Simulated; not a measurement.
Input and output of a self-consistent single point for Cr₃Fe (Fm-3m, 4 atoms in the cell) (unnamed code).

Method of the run: LDA (PW92), PAW files made with PBE (plane waves; the unnamed code).

The change in words: lattice scaled by 0.98. Reference geometry:
```
CELL_PARAMETERS angstrom
      0.00000     2.85276     2.85276
      2.85276     0.00000     2.85276
      2.85276     2.85276     0.00000
ATOMIC_POSITIONS crystal
  Cr 0.75000 0.75000 0.75000
  Cr 0.25000 0.25000 0.25000
  Cr 0.50000 0.50000 0.50000
  Fe 0.00000 0.00000 0.00000
```
Moments meant for the start (each program seeds them in its own way; μB, in the order of the atoms Cr Cr Cr Fe): 3.0 3.0 0.0 4.0.

Reference input (self-consistent single point, DFT, LDA (PW92), plane waves, PAW files made with PBE): basis.ecutwfc = 420 eV; kpoints.mp_grid.grid = 8 8 8; hamiltonian.xc = lda; hamiltonian.pseudopotentials = {kind: paw} (the program's default PAW files); magnetization.spin_polarized = true; scf.occupations.method = gaussian; scf.occupations.width = 0.136 eV. This run's input differs from it in these lines:

```diff
@@ -2,9 +2,9 @@
   lattice:
-    - [0.000000, 2.852755, 2.852755]
-    - [2.852755, 0.000000, 2.852755]
-    - [2.852755, 2.852755, 0.000000]
+    - [0.000000, 2.795700, 2.795700]
+    - [2.795700, 0.000000, 2.795700]
+    - [2.795700, 2.795700, 0.000000]
   atoms:
-    - { symbol: Cr, position_ang: [4.279133, 4.279133, 4.279133], spin: 3.0 }
-    - { symbol: Cr, position_ang: [1.426378, 1.426378, 1.426378], spin: 3.0 }
-    - { symbol: Cr, position_ang: [2.852755, 2.852755, 2.852755] }
+    - { symbol: Cr, position_ang: [4.193550, 4.193550, 4.193550], spin: 3.0 }
+    - { symbol: Cr, position_ang: [1.397850, 1.397850, 1.397850], spin: 3.0 }
+    - { symbol: Cr, position_ang: [2.795700, 2.795700, 2.795700] }
     - { symbol: Fe, position_ang: [0.000000, 0.000000, 0.000000], spin: 4.0 }
```

The program printed (abridged):

```
SCF iter   1: F=—  HF=-14399.125202 eV  |F-HF|=—  |Δ(HF+E_count)|=         —  Δρ=2.95e-1 (↑2.95e-1 ↓1.62e-1)  dr2=2.10e1  dr2_m=1.70e1  M=1.968 μB ∫|m|=2.047 μB  β_m=0.30  ethr=3.10e-3  ⟨swp⟩=4.0  Hψ=7030  notcnv=0
Mixer restart at iter 1: flushing history
all-band conjugate gradients solve this SCF's bands
preconditioner: auto → Kerker (q_TF=auto, 2.860 Å⁻¹)
spin=Collinear: Kerker preconditioning applied to the charge; magnetization (m = ρ↑ − ρ↓) channel mixes plain (no charge-response kernel on spin).
   [... lines left out ...]
SCF iter  14: F=—  HF=-14388.793858 eV  |F-HF|=—  |Δ(HF+E_count)|=   3.00e-8  Δρ=5.22e-6 (↑5.22e-6 ↓1.65e-6)  dr2=1.99e-8  dr2_m=2.06e-9  M=1.637 μB ∫|m|=1.957 μB  β_m=0.96  ethr=8.49e-11  ⟨swp⟩=2.0  Hψ=3112  notcnv=0  defer=141
SCF iter  15: F=-14388.793857 eV  HF=-14388.793858 eV  |F-HF|=8.17e-8  |Δ(HF+E_count)|=   4.09e-9  Δρ=6.59e-6 (↑6.59e-6 ↓6.00e-6)  dr2=8.61e-8  dr2_m=4.20e-10  M=1.637 μB ∫|m|=1.957 μB  ethr=3.43e-11  ⟨swp⟩=7.7  Hψ=7753  notcnv=0
SCF 1 converged in 15 iterations: F = -14388.793857 eV  dr2 = 8.61e-8
Magnetization: 1.6368 μB (29.8184 up, 28.1816 down)
Absolute magnetization: 1.9575 μB (∫|ρ↑−ρ↓|, with the PAW one-centre terms)
Spin contamination: 0.0551 ħ² per cell (⟨S²⟩ above its minimum at these occupations)
Per-site moments (μB) at R_I (Å): [(0.36673711026706735, 0.9987232288110639), (0.36673711026706785, 0.9987232288110639), (-0.14036268627844697, 0.9987232288110639), (1.0088657190135488, 0.9987232288110639)]
Free energy (F): -14388.793857 eV
Internal energy: -14388.731121 eV  (E = F + TS)
E sigma→0 (E₀):  -14388.762489 eV
Entropy (-TS):   -0.062737 eV (-15.684 meV/atom)
Fermi energy:    20.099270 eV
--- Forces (eV/Å), atoms counted from 1 ---
  atom   1  Cr    -0.00000000     0.00000000     0.00000000
   [... zero for the other atoms too ...]
--- Stress (GPa, compression-positive) ---
       -7.039747       0.000000      -0.000000
        0.000000      -7.039747      -0.000000
       -0.000000       0.000000      -7.039747
  P = ⅓ Tr σ = -7.0397 GPa (-70.397 kbar)
  The stress holds the Pulay correction. Without it, at fixed plane waves, as pw.x and ABINIT print it: P = -7.1300 GPa
```

The run converged in 15 iterations. Against the reference run the free energy drops by 60.3 meV/atom, the pressure goes from -20.39 to -7.04 GPa and the size of the net moment goes from 0.47 to 0.41 μB/atom.

The starting cell comes from a database of computed structures (which also holds hypothetical and non-ambient phases and stackings), without a prior relaxation at this level. For this run, on top of that: lattice scaled by 0.98. The magnetic order is the one reached from the typed start; others were not searched systematically. With a pressure of about -7 GPa the cell is away from its equilibrium volume at this level. The unnamed code's pressure includes its estimate of the finite-basis (Pulay) stress.

Keys are those of the unnamed code.
